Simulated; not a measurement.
Data:

```xyz
4
Lattice="4.3746 0.0000 0.0000 0.0000 6.1866 0.0000 0.0000 0.0000 17.1873" Properties=species:S:1:pos:R:3 pbc="T T T"
As     3.2810     2.8683     7.2211
In     1.0937     1.7716     8.2657
As     5.4683     5.9616     9.9662
In     3.2810     4.8650     8.9216
```

No spin polarisation.

Method: PBE/PAW, without spin-orbit coupling, earlier PAW set. k-mesh 8×6×1 (Γ-centred); smearing 0.05 eV (Fermi–Dirac). The cell is a slab with vacuum along z.

**Question.** Predict the band gap, gap character, valence-band top at Γ and layer's space group.

**Answer.** 
* **Band gap**: 1.50 eV
* **Gap character**: indirect, Γ → Γ–Z (83 % along)
* **Valence-band top at Γ (three highest levels, from the VBM)**: 0.00, -0.91, -1.33 eV
* **Layer's space group (with vacuum)**: Pmn2_1 (No. 31)

Whether these cells are dynamically stable was not tested. The cell was made from InAs in the zinc blende structure (space group F-43m, No. 216) by this change: a free-standing slab of 2 layers (4 atoms, 2 a layer) is cut normal to [110], with 15 Å of vacuum and the in-plane cell held at bulk.
